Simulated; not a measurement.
Band offsets of CdSe less CdS at a (001) junction, both in the zinc blende type (CdS and CdSe held in this type, which need not be the stable form) on the lattice of InP, plain interfaces, from a 6/6 superlattice relaxed at PBE. Every level ran on that geometry; hybrids on coarser meshes.

Levels used, each named beside its values: PBE (plane waves to 420 eV, PAW); r2SCAN (plane waves to 500 eV, PAW); HSE06 (plane waves to 420 eV, PAW); HSE06 with spin-orbit coupling (plane waves to 420 eV, PAW). Geometries and values that name no level are of the first. Values not marked SOC have no spin–orbit coupling; PBE gaps are too small against experiment. Its k-point mesh 6×6×1, Fermi–Dirac width 0.01 eV. HSE06 ran on meshes of its own (5×5×4, 5×5×3, 4×4×1, 4×4×3); its edges and gaps are taken over the mesh and over extra points off it, mostly where PBE has its edges.

```
level                     valence offset (eV)  conduction offset (eV)  alignment
------------------------  -------------------  ----------------------  ---------
PBE                                     +0.43                   -0.15     type I
r2SCAN                                  +0.44                   -0.10     type I
HSE06 edges, PBE line-up                  ___                     ___        ___
HSE06                                     ___                     ___          –
HSE06+SOC                                 ___                     ___        ___
```

Question: Some entries are withheld; supply them.

Answer: 
- HSE06 edges, PBE line-up, valence offset (eV): +0.50
- HSE06 edges, PBE line-up, conduction offset (eV): -0.16
- HSE06 edges, PBE line-up, alignment: type I
- HSE06, valence offset (eV): +0.53
- HSE06, conduction offset (eV): -0.13
- HSE06+SOC, valence offset (eV): +0.65
- HSE06+SOC, conduction offset (eV): -0.13
- HSE06+SOC, alignment: type I

Against the last row, PBE's valence offset differs by -0.22 eV and its conduction offset by -0.02 eV (PBE less that row).
